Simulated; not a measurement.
## What H interstitial (started 1.60 Å from the nearest host atom), symmetric start does to HfN

Consider a 16-atom supercell of HfN in the rock salt structure (space group Fm-3m, No. 225; a = 4.525 Å) at its relaxed geometry.

Now apply this change: a neutral H interstitial (started 1.60 Å from the nearest host atom), symmetric start, atoms relaxed at fixed cell.

Level of theory: r2SCAN, without spin-orbit coupling. Settings: 7×7×7 k-points, 0.05 eV Fermi–Dirac smearing.

The pressure goes from zero to 7.4 GPa and the largest displacement of a host atom from its site in the perfect cell comes out as 0.22 Å. The final site of the added atom comes out as 2 Hf at 1.66 Å (on opposite sides), with 2 N at 1.82 Å.

Cost of the whole job for the changed cell (relaxation, final SCF and bands): around 9 core-minutes (rough).

In so small a cell the defect repeats every few ångströms: this is an ordered compound, not a dilute defect. The defect started on the symmetric site and kept its symmetry, so it may sit on a saddle. The final runs are not spin-polarised. The defect cell (Hf8HN8) has an odd number of electrons.
